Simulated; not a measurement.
Take PbSe in the rock salt structure (space group Fm-3m, No. 225; a = 6.218 Å) as the base. Axes: x, y, z lie along the cube axes.

Method: DFT with PBE, PAW potentials and a 420 eV plane-wave cutoff, no spin-orbit coupling.

A first run, uniaxial strain ε_zz = +1.87 %, gives secant values C11 ≈ 100 GPa and C12 ≈ 12 GPa from its stress. A second run applies biaxial strain −2.44 %, plane normal [001], relaxed out of plane.

Q: What does linear elasticity predict for −ε⊥/ε∥ in the second run, and what does the run give?

A: Linear elasticity: 2 C12/C11 = 0.24. The run gives 0.21; any difference comes from nonlinear terms at these strains and numerical noise.

Stability against distortions was not tested.
